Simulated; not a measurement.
Cubic perovskite KMgF3 was calculated with PBE (PAW).

Numerical settings: plane-wave cutoff 520 eV, 6×6×6 k mesh, scalar-relativistic PAW data made under PBE.

The cell has the measured lattice: a = 3.9897 Å, b = 3.9897 Å, c = 3.9897 Å, α = 90.00°, β = 90.00°, γ = 90.00°.

### Question
Give the computed elastic constant C11, Poisson ratio, Young modulus, Voigt–Reuss–Hill bulk modulus, elastic constant C12 and elastic constant C44.

### Answer

- elastic constant C11 = 150 GPa
- Poisson ratio = 0.250
- Young modulus = 122 GPa
- Voigt–Reuss–Hill bulk modulus = 81.4 GPa
- elastic constant C12 = 47.2 GPa
- elastic constant C44 = 47.4 GPa

Measured, for comparison: elastic constant C11 138 ± 0.2 GPa (temperature not stated, not corrected to a static lattice, our sources range from 132 to 138; as tabulated in Vaitheeswaran et al. (2007), arXiv:cond-mat/0703621); elastic constant C12 43.6 ± 0.2 GPa (temperature not stated, not corrected to a static lattice, our sources range from 39.6 to 43.6; as tabulated in Vaitheeswaran et al. (2007), arXiv:cond-mat/0703621); elastic constant C44 49.8 ± 0.08 GPa (temperature not stated, not corrected to a static lattice, our sources range from 48.5 to 49.8; as tabulated in Vaitheeswaran et al. (2007), arXiv:cond-mat/0703621). Computed (rounded) less measured: elastic constant C11 +9 % (+9 % to +14 % over the range), elastic constant C12 +8 % (+8 % to +19 % over the range), elastic constant C44 -5 % (-2 % to -5 % over the range). A static lattice is as a rule a little smaller and stiffer than an uncorrected measurement, which narrows the difference in the elastic constant C11, elastic constant C12 and would widen misses of the other sign.

Note: the cell isn't relaxed with PBE. At the measured lattice PBE finds it under about 3.5 GPa of compression, which as a rule raises C11 and C12 and can matter as much as the differences from measurement above. These therefore don't show how PBE does at its own lattice constant.

Elastic constants are with the ions relaxed.

The computed numbers hold no vibrational or temperature effects.

Cost on a shared machine: very roughly 50 core-seconds.

The program is a code for electronic structure.
